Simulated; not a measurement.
zinc blende BeTe, (110) cell, strained to ZnS (held in plane at the lattice of ZnS): strain -3.89 and -3.89 % in plane, +2.20 % along the normal after relaxing.

```yaml
crystal:
  lattice:
    - [3.84930, 0.00000, 0.00000]
    - [0.00000, 5.44334, 0.00000]
    - [0.00000, 0.00000, 4.09315]
  atoms:
    - { symbol: Be, position: [0.00000, 0.99555, 0.00000] }
    - { symbol: Te, position: [0.50000, 0.25445, 0.00000] }
    - { symbol: Be, position: [0.50000, 0.49555, 0.50000] }
    - { symbol: Te, position: [0.00000, 0.75445, 0.50000] }
```

Methods: PBE (plane waves to 420 eV, PAW); PBE with spin-orbit coupling (plane waves to 420 eV, PAW); HSE06 (plane waves to 420 eV, PAW). Geometries and values that name no level are of the first. Values not marked SOC have no spin–orbit coupling. Its k-point mesh 8×6×8, Fermi–Dirac width 0.01 eV. HSE06 ran on meshes of its own (5×4×5); its edges and gaps are taken over the mesh and over extra points off it, mostly where PBE has its edges.

All levels ran on one geometry.

```
level     mesh  gap (eV)  valence edge over the mean potential (eV)  conduction edge (eV)
-------  -----  --------  -----------------------------------------  --------------------
PBE      8×6×8      1.33                                       1.56                  2.89
HSE06    5×4×5      1.97                                       1.13                  3.10
PBE+SOC  8×6×8      1.09                                       1.81                  2.90
```
